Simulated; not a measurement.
Substrate model: Si(100) 2x1 dimer surface, one row of 4 dimers, 5 layers, bottom layer H-capped and fixed, every top atom capped by H; cell 7.7 x 15.3 Å; two neighbouring H replaced by OH; about 5 Å thick over the host's atoms, 24 atoms held; the lower dihydride is canted and the layers over it are shifted sideways by a few tenths of an Å, alike in all states. Method: PBE-D3(BJ) (plane waves to 420 eV, PAW). k mesh 2 x 1 x 1. The slab states were run without spin polarisation. No spin-orbit coupling. A thicker slab, a larger cell or a denser mesh can move such energies by a tenth of an eV or more. No zero-point or entropy terms are included. Each state was relaxed from one prepared geometry.

End state of this step: the surface fragment of HfCl4 exchanges a second ligand with a neighbouring O-H group. Atoms near the product:

| atom | x (Å) | y (Å) | z (Å) |
|---|---|---|---|
| H(60) | 1.107 | 12.135 | 9.005 |
| H(61) | 4.635 | 12.126 | 9.009 |
| O(62) | 5.090 | 8.277 | 9.027 |
| O(64) | 0.636 | 8.226 | 8.998 |
| H(65) | 1.570 | 10.239 | 11.169 |
| Hf(a0) | -0.960 | 8.175 | 10.070 |
| Cl(a2) | -0.974 | 6.165 | 11.259 |
| Cl(a3) | -0.812 | 10.068 | 11.472 |
| Cl(a4) | 2.845 | 10.179 | 10.916 |

Q: What energy does it take to move HCl into the gas, one a cell, with the surface relaxed behind it, and what are its closest contacts before it leaves?

A: 0.30 eV. Its closest contacts to the rest of the cell: H(65)...Cl(a3) 2.41 Å, H(65)...H(60) 2.91 Å, H(65)...O(64) 3.10 Å.
